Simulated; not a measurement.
```
CELL_PARAMETERS angstrom
      6.63771     0.00000     0.00000
     -3.31886     5.74843     0.00000
      0.00000     0.00000    24.81000
ATOMIC_POSITIONS crystal
  B  0.38108 0.90484 0.36357
  B  0.23812 0.19046 0.36343
  B  0.52375 0.61892 0.36357
  B  0.80954 0.04766 0.36343
  B  0.66667 0.33333 0.36268
  B  0.95234 0.76188 0.36343
  B  0.09516 0.47625 0.36357
  N  0.33333 0.66667 0.36396
  N  0.19050 0.95232 0.36362
  N  0.47613 0.38078 0.36276
  N  0.76182 0.80950 0.36362
  N  0.61922 0.09535 0.36276
  N  0.90465 0.52387 0.36276
  N  0.04768 0.23818 0.36362
  Se 0.50004 0.50053 0.50151
  Se 0.49947 0.99951 0.50151
  Se 0.00049 0.49996 0.50151
  Se 0.00000 0.00000 0.50141
  W  0.33333 0.66667 0.56893
  W  0.33326 0.16676 0.56879
  W  0.83350 0.66674 0.56879
  W  0.83324 0.16650 0.56879
  Se 0.50020 0.50002 0.63623
  Se 0.49998 0.00018 0.63623
  Se 0.99982 0.49980 0.63623
  Se 0.00000 0.00000 0.63619
```

The numbers are results of PBE+D3(BJ) (plane waves to 420 eV, PAW), not measurements. Scalar-relativistic, without spin–orbit coupling; with elements this heavy it can move edges by tenths of an eV. Its k-point mesh 6×6×1, Fermi–Dirac width 0.01 eV. A dipole correction is on.

Problem. Name the layers and their stacking, and give its binding, gap and band alignment.

Solution. WSe2 (2×2) on hBN (√7×√7), twisted by 40.9° (WSe2 trigonal-prismatic (1H); layers strained to one cell).
- step of the vacuum level across the stack (top less bottom) = +0.18 eV
- in-plane strain of WSe2 against the same sheet relaxed alone = +1.0 %
- interaction energy of the frozen layers = -20.0 meV/Å²
- interaction energy without the D3 term at this geometry = +4.0 meV/Å²
- PBE gap over the mesh and listed points off it = 1.54 eV
- valence and conduction edges under the vacuum level of the lower face = 4.93 and 3.39 eV
- valence and conduction offsets, upper less lower, from the shift of the potential inside the sheets = +0.92 and -2.21 eV
- pair of offsets from the separate layers' vacuum levels = +0.70 and -2.43 eV
- alignment = type I (straddling)
